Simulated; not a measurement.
# GaN: tensor shear ε_yz = −0.95 %

Take GaN in the wurtzite structure (space group P6_3mc, No. 186; a = 3.183 Å, c = 5.184 Å) as the base. Axes: x lies along a and z along c of the hexagonal cell.

It is then changed as follows: tensor shear ε_yz = −0.95 % (engineering shear γ = -0.0190); the atoms relax in the strained cell.

Calculations: r2SCAN, PAW, 500 eV (no SOC), earlier PAW set. Γ-centred 12×12×7 mesh, Fermi–Dirac width 0.05 eV.

* **Volume per atom**: 11.37 Å³ (base 11.37 Å³)
* **Space group**: Cm (No. 8) (base P6_3mc (No. 186))
* **Shortest interatomic distance**: 1.942 Å (base 1.946 Å)
* **Energy relative to the base (free energy F)**: +1.3 meV/atom
* **Pressure (mean of the normal stresses, compression positive)**: 0.00 GPa (base 0.00 GPa)
* **Band gap**: 2.31 eV (base 2.35 eV)
* **Gap character**: direct at Γ (base direct at Γ)
* **Electron mass (principal values)**: 0.17, 0.19, 0.19 mₑ (at Γ) (base 0.17, 0.19, 0.19 mₑ (at Γ))
* **Hole mass (principal values)**: 0.18, 1.3, 2.6 mₑ (at Γ)
* **Valence-band top at Γ (three highest levels, from the VBM)**: 0.00, -0.04, -0.11 eV (base 0.00, 0.00, -0.04 eV)
* **Stress (xx, yy, zz, yz, xz, xy; compression positive)**: (0.01, -0.03, 0.03, 1.86, 0.00, 0.00) GPa

Final structure:

```xyz
4
Lattice="3.1833 0.0000 0.0000 -1.5916 2.7568 -0.0262 0.0000 -0.0492 5.1839" Properties=species:S:1:pos:R:3 pbc="T T T"
Ga     1.5916     0.9148    -0.0036
Ga     0.0000     1.8094     2.5796
N      1.5916     0.8924     3.2271
N      0.0000     1.8354     0.6265
```

Masses are band curvatures over ±0.01 Å⁻¹ around the edge. Whether these cells are dynamically stable was not tested. Labels are those of the standard path for the cell's own space group.
